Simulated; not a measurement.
A self-consistent single point of GaAgSe2 (I-42d, 8 atoms in the cell) with the unnamed code.

Level of theory: LDA (PW92), default PAW files made with PBE (plane waves; the unnamed code).

```xyz
8
Lattice="-2.9436 2.9436 5.4584 2.9436 -2.9436 5.4584 2.9436 2.9436 -5.4584" Properties=species:S:1:pos:R:3 pbc="T T T"
Ga     2.9436     0.0000     2.7292
Ga     0.0000     0.0000     5.4584
Ag     0.0000     0.0000     0.0000
Ag     0.0000     2.9436     2.7292
Se     1.4718     1.2855     4.0938
Se     4.2291     1.4718     1.3646
Se     1.4718     1.6581    -1.3646
Se    -1.2855     1.4718     6.8230
```

Reference input (self-consistent single point, DFT, LDA (PW92), plane waves, default PAW files made with PBE): basis.ecutwfc = 420 eV; kpoints.mp_grid.grid = 4 4 4; hamiltonian.xc = lda; hamiltonian.pseudopotentials = {kind: paw} (the program's default PAW files); scf.occupations.method = gaussian; scf.occupations.width = 0.02 eV. This run's input differs from it in these lines:

Unnamed-code input:
```diff
@@ -16,2 +16,3 @@
   ecutwfc: 420.0 eV
+  ecutrho_ratio: 2
 kpoints:
```

The program printed (abridged):

```
SCF iter   1: F=—  HF=-43866.470491 eV  |F-HF|=—  |Δ(HF+E_count)|=         —  Δρ=7.31e-3  dr2=8.05e-2  ethr=1.77e-3  ⟨swp⟩=5.8  Hψ=3353  notcnv=0  defer=2
all-band conjugate gradients solve this SCF's bands
preconditioner: auto → Resta (q_TF=auto, 2.556 Å⁻¹)
SCF iter   2: F=—  HF=-43866.452831 eV  |F-HF|=—  |Δ(HF+E_count)|=   1.77e-2  Δρ=2.89e-3  dr2=7.88e-3  ethr=6.29e-5  ⟨swp⟩=2.2  Hψ=2037  notcnv=0  defer=98
   [... lines left out ...]
SCF iter   5: F=—  HF=-43866.450945 eV  |F-HF|=—  |Δ(HF+E_count)|=   9.64e-6  Δρ=7.45e-5  dr2=1.26e-5  ethr=5.69e-8  ⟨swp⟩=2.0  Hψ=1631  notcnv=0  defer=98
SCF iter   6: F=—  HF=-43866.450947 eV  |F-HF|=—  |Δ(HF+E_count)|=   1.41e-6  Δρ=2.83e-5  dr2=1.65e-6  ethr=9.86e-9  ⟨swp⟩=2.0  Hψ=1629  notcnv=0  defer=98
SCF iter   7: F=—  HF=-43866.450947 eV  |F-HF|=—  |Δ(HF+E_count)|=   2.22e-8  Δρ=1.38e-5  dr2=3.33e-7  ethr=1.29e-9  ⟨swp⟩=2.0  Hψ=1371  notcnv=0  defer=98
SCF iter   8: F=-43866.450947 eV  HF=-43866.450947 eV  |F-HF|=1.07e-8  |Δ(HF+E_count)|=   6.40e-8  Δρ=3.63e-6  dr2=2.49e-8  ethr=7.81e-11  ⟨swp⟩=9.0  Hψ=4483  notcnv=0
SCF 1 converged in 8 iterations: F = -43866.450947 eV  dr2 = 2.49e-8
Free energy (F): -43866.450947 eV
Internal energy: -43866.450947 eV  (E = F + TS)
E sigma→0 (E₀):  -43866.450947 eV
Fermi energy:    8.384484 eV
--- Forces (eV/Å), atoms counted from 1 ---
  atom   1  Ga    -0.00000000     0.00000000    -0.00000000
  atom   2  Ga    -0.00000000     0.00000000    -0.00000000
  atom   3  Ag    -0.00000000     0.00000000     0.00000000
  atom   4  Ag    -0.00000000    -0.00000000     0.00000000
  atom   5  Se     0.00000000     0.40448308    -0.00000000
  atom   6  Se     0.40448308    -0.00000000    -0.00000000
  atom   7  Se     0.00000000    -0.40448308    -0.00000000
  atom   8  Se    -0.40448308    -0.00000000    -0.00000000
--- Stress (GPa, compression-positive) ---
       -0.150250      -0.000000       0.000000
   [... lines left out ...]
        0.000000      -0.000000       0.118965
  P = ⅓ Tr σ = -0.0605 GPa (-0.605 kbar)
  The stress holds the Pulay correction, which leaves out the density cutoff's part. Without it, at fixed plane waves, as pw.x and ABINIT print it …
settings of this run that can trade accuracy for cost: basis.ecutrho_ratio < 4. Do not mix this run's numbers with those of runs without the same settings …
```

The run converged in 8 iterations. Against the reference run the free energy goes down by 5.9 meV/atom, the pressure goes from -0.33 to -0.06 GPa, the largest force hardly changes (0.411 to 0.404 eV/Å) and the gap on the mesh hardly changes (0.293 to 0.294 eV). The full log also holds: “WARN basis.ecutrho_ratio = 2 (ecutrho = 840 eV) is below the records' recommended cutoff”.

The starting cell comes from a database of computed structures (which also holds hypothetical and non-ambient phases and stackings), without a prior relaxation at this level. Its lattice was rescaled by a random factor within 2.5 % of one. The unnamed code's pressure includes its estimate of the finite-basis (Pulay) stress. The density cutoff (840 eV), not the plane-wave cutoff, lies below the one recommended for these files.
